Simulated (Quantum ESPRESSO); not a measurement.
Short convergence ladders for Re (P-3m1, 2 atoms in the cell)

```
Re
1.0
    1.37310    -2.37828     0.00000
    1.37310     2.37828     0.00000
    0.00000     0.00000     4.43770
Re
2
Cartesian
  1.37310   0.79276   1.15942
  1.37310  -0.79276   3.32828
```

Base method: PBE, GBRV 1.5 ultrasoft (PBE) pseudopotentials (plane waves; Quantum ESPRESSO 7.5).

Base settings: ecutwfc = 40 Ry; ecutrho = 320 Ry; occupations = smearing; smearing = gauss; degauss = 0.0073499 Ry; potentials = {Re: re_pbe_v1.2.uspp.F.UPF}; K_POINTS = automatic 8 8 5 0 0 0; conv_thr = 1e-10 Ry; mixing_beta = 0.4.

The count of work is k-points × plane waves × bands × iterations; it is no time. 

**Shifted k-point meshes**

Only quantities that move along the ladder and can be compared are tabulated.

| K_POINTS | free energy less the last step's (meV/atom) | pressure (GPa) | largest difference of a force vector from the last step's (eV/Å) | count of work / last |
|---|---|---|---|---|
| automatic 2 2 2 1 1 1 | -154.36 | 14.15 | 0.417 | 0.0020 |
| automatic 4 4 2 1 1 1 | -8.87 | 12.82 | 0.352 | 0.0065 |
| automatic 5 5 3 1 1 1 | 20.19 | 12.78 | 0.322 | 0.014 |
| automatic 7 7 4 1 1 1 | -2.42 | 12.03 | 0.146 | 0.037 |
| automatic 9 9 5 1 1 1 | 5.98 | 11.94 | 0.105 | 0.069 |
| automatic 22 22 12 1 1 1 | 0.00 | 11.86 | 0.000 | 1.0 |

Coarsest K_POINTS that holds the pressure within 0.5 GPa of the last step, with all finer ones: automatic 7 7 4 1 1 1, at 0.037 of the last step's count of work; the step before is off by 0.92 GPa.

Coarsest K_POINTS that holds the free energy within 5 meV/atom: not settled: the last two steps still differ by 6.0 meV/atom, over half the tolerance, so the ladder does not show it.

Coarsest K_POINTS that holds the forces within 0.02 eV/Å: not settled: the last two steps still differ by 0.11 eV/Å, over half the tolerance, so the ladder does not show it.

Two neighbours can agree and both be off: automatic 4 4 2 1 1 1 and automatic 5 5 3 1 1 1 differ by 0.04 GPa in the pressure, yet lie about 0.92 GPa from the last step.

**The k-point mesh at a smearing width of 0.3 eV**

In this ladder: degauss = 0.02205 Ry.

Only quantities that move along the ladder and can be compared are tabulated.

```csv
K_POINTS,free energy less the last step's (meV/atom),pressure (GPa),largest difference of a force vector from the last step's (eV/Å),count of work / last
automatic 5 5 3 0 0 0,-20.91,10.04,0.163,0.0060
automatic 7 7 4 0 0 0,-7.02,11.53,0.146,0.014
automatic 10 10 6 0 0 0,0.74,11.92,0.028,0.036
automatic 15 15 8 0 0 0,-0.25,12.08,0.011,0.11
automatic 33 33 18 0 0 0,0.00,12.05,0.000,1.0
```

Coarsest K_POINTS that holds the pressure within 1 GPa of the last step, with all finer ones: automatic 7 7 4 0 0 0, at 0.014 of the last step's count of work; the step before is off by 2.0 GPa.

Coarsest K_POINTS that holds the forces within 0.02 eV/Å: not settled: the last two steps still differ by 0.011 eV/Å, over half the tolerance, so the ladder does not show it.

Coarsest K_POINTS that holds the free energy within 1 meV/atom of the last step, with all finer ones: automatic 10 10 6 0 0 0, at 0.036 of the last step's count of work; the step before is off by 7.0 meV/atom.

**The number of bands**

The mesh stays at the base's, so the ladder's end is converged at best in this setting alone.

Only quantities that move along the ladder and can be compared are tabulated.

| nbnd | free energy less the last step's (meV/atom) | pressure (GPa) | largest difference of a force vector from the last step's (eV/Å) | count of work / last |
|---|---|---|---|---|
| 15 | 164.84 | 16.11 | 0.072 | 0.67 |
| 17 | 0.26 | 11.84 | 0.010 | 0.72 |
| 19 | 0.00 | 11.85 | 0.000 | 0.49 |
| 25 | 0.00 | 11.85 | 0.000 | 0.59 |
| 47 | 0.00 | 11.85 | 0.000 | 1.0 |

Coarsest nbnd that holds the pressure within 0.5 GPa of the last step, with all finer ones: 17; the step before is off by 4.3 GPa.

Coarsest nbnd that holds the forces within 0.02 eV/Å of the last step, with all finer ones: 17; the step before is off by 0.072 eV/Å.

Coarsest nbnd that holds the free energy within 1 meV/atom of the last step, with all finer ones: 17; the step before is off by 160 meV/atom.

On the base run: the starting cell has typed, rounded lattice constants, without a prior relaxation at this level. Its lattice was rescaled by up to half a per cent. One atom was moved a little off its site on purpose. Spin polarisation is off. In the base run, with a pressure of about 12 GPa the cell is away from its equilibrium volume at this level.
